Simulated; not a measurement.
## CaF2, point defects

The parent structure is an 18-atom supercell of CaF2 in the fluorite structure (space group Fm-3m, No. 225) at its relaxed geometry.

```xyz
18
Lattice="2.7555 5.5110 2.7555 2.7555 -5.5110 2.7555 5.5110 2.7555 -2.7555" Properties=species:S:1:pos:R:3 pbc="T T T"
Ca     5.5110     0.0000     0.0000
Ca     0.0000     0.0000     0.0000
Ca     2.7555     2.7555     0.0000
Ca     5.5110     5.5110     0.0000
Ca     2.7555     0.0000     2.7555
Ca     5.5110     2.7555     2.7555
F      6.8887     1.3777     1.3777
F      6.8887     4.1332    -1.3777
F      4.1332     4.1332     1.3777
F      4.1332     1.3777    -1.3777
F      9.6442     4.1332     1.3777
F      4.1332    -1.3777     1.3777
F      6.8887    -1.3777     1.3777
F      1.3777    -1.3777     1.3777
F      4.1332     1.3777     1.3777
F      6.8887     4.1332     1.3777
F      4.1332    -1.3777     4.1332
F      6.8887     1.3777     4.1332
```

One neutral defect a cell, atoms relaxed at fixed cell.

Level of theory: plane-wave PAW DFT at the PBE level (unnamed code 420 eV), no spin-orbit coupling.

```csv
variant,pressure,gap of the supercell,largest displacement of a host atom from its site in the perfect cell,total moment of the cell
perfect supercell,0.0 GPa,7.14 eV,–,–
"Ca on a F site (antisite), symmetric start",7.7 GPa,zero,2.05 Å,1.0 μB
"Be on a Ca site, symmetric start",0.0 GPa,6.08 eV,0.72 Å,0.0 μB
"F interstitial (started 1.92 Å from the nearest host atom), start without symmetry",2.4 GPa,0.34 eV,0.19 Å,1.0 μB
```

Perfect CaF2 is a non-magnetic closed-shell insulator; the moments of the defect cells are those reached from the starting moments. In so small a cell the defect repeats every few ångströms: this is an ordered compound, not a dilute defect. The mesh was chosen for an insulator and is coarse for the gapless case. The antisite and the Be substitution started on the symmetric site and kept their symmetry, so they may sit on a saddle; the F interstitial started at a general position, without symmetry. The starting moment died away for Be on a Ca site, as expected where one divalent closed-shell ion replaces another. For Ca on a F site (antisite), another magnetic solution may exist.
